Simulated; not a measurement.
Worked example: self-consistent single point of CaPdF6 (R-3, 8 atoms in the cell) in the unnamed code.

Method: LDA (PW92), PAW files made with PBE (plane waves; the unnamed code).

```xyz
8
Lattice="2.5705 1.4841 4.8918 -2.5705 1.4841 4.8918 0.0000 -2.9682 4.8918" Properties=species:S:1:pos:R:3 pbc="T T T"
Ca     0.0000     0.0000     7.3377
Pd     0.0000     0.0000     0.0000
F      0.8243    -1.6550     6.0171
F     -0.8243     1.6550     8.6583
F      1.0211     1.5414     6.0171
F     -1.0211    -1.5414     8.6583
F     -1.8455     0.1136     6.0171
F      1.8455    -0.1136     8.6583
```

Reference input (self-consistent single point, DFT, PBEsol, plane waves, PAW files made with PBE): kpoints.mp_grid.grid = 4 4 4; hamiltonian.xc = pbesol; hamiltonian.pseudopotentials = {kind: paw} (the program's default PAW files); scf.occupations.method = fermi_dirac; scf.occupations.width = 0.05 eV. This run's input differs from it in these lines:

Unnamed-code input:
```diff
@@ -18,3 +18,3 @@
 hamiltonian:
-  xc: pbesol
+  xc: lda
   pseudopotentials: { paw: { folder: ./paw }, kind: paw }
```

Output, abridged:

```
SCF iter   1: F=—  HF=-13387.173948 eV  |F-HF|=—  |Δ(HF+E_count)|=         —  Δρ=1.33e-1  dr2=2.10e1  ethr=3.10e-3  ⟨swp⟩=12.1  Hψ=3101  notcnv=0
all-band conjugate gradients solve this SCF's bands
preconditioner: auto → Resta (q_TF=auto, 2.523 Å⁻¹)
SCF iter   2: F=—  HF=-13382.309651 eV  |F-HF|=—  |Δ(HF+E_count)|=    4.86e0  Δρ=5.41e-2  dr2=2.77e0  ethr=3.10e-3  ⟨swp⟩=3.6  Hψ=1312  notcnv=0  defer=28
   [... lines left out ...]
SCF iter   7: F=—  HF=-13381.399634 eV  |F-HF|=—  |Δ(HF+E_count)|=   7.21e-5  Δρ=3.07e-4  dr2=1.18e-4  ethr=1.40e-6  ⟨swp⟩=2.0  Hψ=736  notcnv=0  defer=25
SCF iter   8: F=—  HF=-13381.399666 eV  |F-HF|=—  |Δ(HF+E_count)|=   3.29e-5  Δρ=6.31e-5  dr2=5.06e-6  ethr=1.68e-7  ⟨swp⟩=2.3  Hψ=903  notcnv=0  defer=25
SCF iter   9: F=—  HF=-13381.399669 eV  |F-HF|=—  |Δ(HF+E_count)|=   2.73e-6  Δρ=1.20e-5  dr2=2.08e-7  ethr=7.23e-9  ⟨swp⟩=2.5  Hψ=939  notcnv=0  defer=25
SCF iter  10: F=-13381.399669 eV  HF=-13381.399669 eV  |F-HF|=6.55e-11  |Δ(HF+E_count)|=   1.04e-7  Δρ=3.00e-6  dr2=1.18e-8  ethr=1.43e-10  ⟨swp⟩=11.6  Hψ=2620  notcnv=0
SCF 1 converged in 10 iterations: F = -13381.399669 eV  dr2 = 1.18e-8
Free energy (F): -13381.399669 eV
Internal energy: -13381.399669 eV  (E = F + TS)
E sigma→0 (E₀):  -13381.399669 eV
Fermi energy:    3.577683 eV
--- Forces (eV/Å), atoms counted from 1 ---
  atom   1  Ca    -0.00000000     0.00000000    -0.00000000
  atom   2  Pd     0.00000000     0.00000000     0.00000000
  atom   3  F     -0.26516136    -0.16180853    -0.13402322
  atom   4  F      0.26516136     0.16180853     0.13402322
  atom   5  F      0.27271098    -0.14873221    -0.13402322
  atom   6  F     -0.27271098     0.14873221     0.13402322
  atom   7  F     -0.00754962     0.31054074    -0.13402322
  atom   8  F      0.00754962    -0.31054074     0.13402322
--- Stress (GPa, compression-positive) ---
       -4.936710       0.000002      -0.000000
       -0.000002      -4.936710      -0.000000
       -0.000000      -0.000000      -5.146584
  P = ⅓ Tr σ = -5.0067 GPa (-50.067 kbar)
  The stress holds the Pulay correction. Without it, at fixed plane waves, as pw.x and ABINIT print it: P = -5.5942 GPa
```

The run converged in 10 iterations. Against the reference run the pressure goes from -0.39 to -5.01 GPa, the largest force goes from 0.093 to 0.338 eV/Å and the gap on the mesh goes from 2.135 to 2.065 eV.

The starting cell comes from a database of computed structures (which also holds hypothetical and non-ambient phases and stackings), without a prior relaxation at this level. With a pressure of about -5 GPa the cell is away from its equilibrium volume at this level. The unnamed code's pressure includes its estimate of the finite-basis (Pulay) stress. Without the estimate this run gives -5.59 GPa.
